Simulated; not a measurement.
Starting structure for a constructed model of the (111) surface of fcc Ir, p(2x2) surface alloy, Bi on one Ir site of the top plane (bottom of the slab: a bare face, its two planes held).

```
CELL_PARAMETERS angstrom
      5.47440     0.00000     0.00000
     -2.73720     4.74097     0.00000
      0.00000     0.00000    27.50000
ATOMIC_POSITIONS crystal
  Ir 0.16667 0.83333 0.29664
  Ir 0.16667 0.33333 0.29664
  Ir 0.66667 0.83333 0.29664
  Ir 0.66667 0.33333 0.29664
  Ir 0.33333 0.66667 0.37790
  Ir 0.33333 0.16667 0.37790
  Ir 0.83333 0.66667 0.37790
  Ir 0.83333 0.16667 0.37790
  Ir 0.50000 0.50000 0.45917
  Ir 0.50000 0.00000 0.45917
  Ir 0.00000 0.50000 0.45917
  Ir 0.00000 0.00000 0.45917
  Ir 0.66667 0.33333 0.54044
  Ir 0.66667 0.83333 0.54044
  Ir 0.16667 0.33333 0.54044
  Ir 0.16667 0.83333 0.54044
  Ir 0.83333 0.16667 0.62171
  Ir 0.83333 0.66667 0.62171
  Ir 0.33333 0.16667 0.62171
  Ir 0.33333 0.66667 0.62171
  Bi 0.00000 0.00000 0.70336
  Ir 0.00000 0.50000 0.70336
  Ir 0.50000 0.00000 0.70336
  Ir 0.50000 0.50000 0.70336
```

These are PBE (plane waves to 420 eV, PAW) values and carry that method's errors.

Set-up: 24 atoms, 11.2 Å thick at the start; mesh 8x8x1; 0.1 eV smearing; dipole correction on; 8 atoms held, the rest relaxed; held to the start's symmetry, so lower structures may exist; no spin, no spin-orbit, no U. Held atoms (counted from 1): 1, 2, 3, 4, 5, 6, 7, 8.

Question: Which atoms move most when this structure relaxes, how far, and what energy is gained?

Answer: the energy falls by 1.51 eV; 3 Bi–Ir bonds broke. It is one candidate, not shown to be the stable structure of the face. Moves over a fifth of the largest (Å, atoms counted from 1):

| atom | Δx | Δy | Δz |
|---|---|---|---|
| Bi21 | 0.00 | 0.00 | 1.02 |

Path of the relaxation:

```csv
step,E − E_final (eV),largest force component (eV/Å)
1,1.509,3.588
2,0.861,1.882
3,0.497,1.380
4,0.234,0.988
5,0.071,0.591
6,0.003,0.083
7,0.001,0.050
8,0.000,0.013
```
